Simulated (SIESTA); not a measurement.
Worked example: relaxation of the atoms of CaGe2Ru2 (I4/mmm, lowered to I4mm by displacing the Ca atom at the start; 5 atoms in the cell) in SIESTA.

Computed with LDA PW92, numerical atomic orbitals DZP, PseudoDojo LDA standard norm-conserving potentials (rewritten from UPF to PSML) (SIESTA 5.4.2).

The change in words: one atom moved by 0.15 angstrom; MD.TypeOfRun: default → CG; MD.Steps: default → 40; MD.MaxForceTol: default → 0.05 eV/Ang. Reference geometry:
```xyz
5
Lattice="-2.1370 2.1370 4.9993 2.1370 -2.1370 4.9993 2.1370 2.1370 -4.9993" Properties=species:S:1:pos:R:3 pbc="T T T"
Ca     0.0000     0.0000     0.0000
Ge     0.0000     0.0000     3.6622
Ge     0.0000     0.0000     6.3365
Ru     0.0000     2.1370     2.4997
Ru     2.1370     0.0000     2.4997
```

Reference input (self-consistent single point, DFT, LDA PW92, numerical atomic orbitals DZP, PseudoDojo LDA standard norm-conserving potentials (rewritten from UPF to PSML)): XC.functional = LDA; XC.authors = PW92; potentials = PseudoDojo LDA standard; PAO.BasisSize = DZP; PAO.EnergyShift = 0.005 Ry; MeshCutoff = 350 Ry; kgrid.MonkhorstPack = 5 5 5; OccupationFunction = MP; OccupationMPOrder = 0; ElectronicTemperature = 1160.45 K; MaxSCFIterations = 150; SCF.Mixer.Method = Pulay. This run's input differs from it in these lines:

```diff
@@ -19,3 +19,3 @@
 %block AtomicCoordinatesAndAtomicSpecies
-     0.000000000    0.000000000    0.000000000  1
+    -0.000000000    0.000000000    0.150000287  1
      0.000000000   -0.000000000    3.662218721  2
@@ -46,2 +46,5 @@
 Diag.ParallelOverK           true
+MD.TypeOfRun                 CG
+MD.Steps                     40
+MD.MaxForceTol               0.05 eV/Ang
 WriteForces                  true
```

The program printed (abridged):

```
        iscf     Eharris(eV)        E_KS(eV)     FreeEng(eV)     dDmax    Ef(eV) dHmax(eV)
   scf:    1   -11359.350158   -11402.565352   -11402.579863  0.886458 -4.250785 11.812021
   scf:    2   -11413.124009   -11408.780025   -11408.785659  0.169767 -4.747786  5.784406
   scf:    3   -11411.195242   -11410.595464   -11410.603768  0.116289 -5.116427  2.215933
   scf:    4   -11411.023595   -11410.868645   -11410.878884  0.178951 -5.147580  0.479683
   scf:    5   -11410.880658   -11410.879800   -11410.889822  0.012580 -5.181377  0.389584
   [... 5 lines left out ...]
   scf:   11   -11410.886553   -11410.886546   -11410.896118  0.000197 -5.169131  0.000157
   scf:   12   -11410.886545   -11410.886545   -11410.896118  0.000015 -5.169127  0.000300
   scf:   13   -11410.886546   -11410.886546   -11410.896118  0.000013 -5.169162  0.000032
   scf:   14   -11410.886545   -11410.886545   -11410.896118  0.000001 -5.169163  0.000026
SCF Convergence by DM+H criterion
max |DM_out - DM_in|         :     0.0000006854
max |H_out - H_in|      (eV) :     0.0000259506
SCF cycle converged after 14 iterations

Using DM_out to compute the final energy and forces

siesta: E_KS(eV) =           -11410.8865

siesta: E_KS - E_eggbox =    -11410.8865

siesta: Atomic forces (eV/Ang):
     1   -0.000107   -0.000107   -0.694422
     2   -0.000074   -0.000074    0.123500
     3   -0.000277   -0.000277    0.090775
     4    0.001595   -0.001715    0.240008
     5   -0.001715    0.001595    0.240008
   Tot   -0.000577   -0.000577   -0.000131
   Max    0.694422
   Res    0.203459    sqrt( Sum f_i^2 / 3N )
   Max    0.694422    constrained

Stress tensor Voigt[x,y,z,yz,xz,xy] (kbar):        5.12        5.12        4.20        0.00        0.00       -0.23
   [... lines left out ...]
outcell: Cell volume (Ang**3)        :     91.3206
        iscf     Eharris(eV)        E_KS(eV)     FreeEng(eV)     dDmax    Ef(eV) dHmax(eV)
siesta: FreeEng =    -11410.947778
   [... lines left out ...]
siesta:     0.005115   -0.000189   -0.000066
siesta:    -0.000189    0.005115   -0.000066
siesta:    -0.000066   -0.000066    0.005199

siesta: Cell volume =         91.320558 Ang**3

siesta: Pressure (static):
siesta:                Solid            Molecule  Units
siesta:          -0.00005601         -0.00005644  Ry/Bohr**3
siesta:          -0.00514279         -0.00518215  eV/Ang**3
siesta:          -8.23965268         -8.30271354  kBar
```

The run converged. 

Summary of the result:
```
Item                                           Value
------------------------------------  --------------
Free energy E − TS                    -11410.9478 eV
Fermi level (on the code's own zero)        -5.17 eV
Pressure                                   -0.82 GPa
Largest force (vector length)             0.012 eV/Å
Relaxation steps                                   6
```

The starting cell comes from a database of computed structures (which also holds hypothetical and non-ambient phases and stackings), without a prior relaxation at this level. Its lattice was rescaled by up to half a per cent. For this run, on top of that: one atom moved by 0.15 angstrom. Spin polarisation is off. Values carry the incompleteness of an atom-centred basis.

Cost on one core of a shared machine: roughly 10 min.
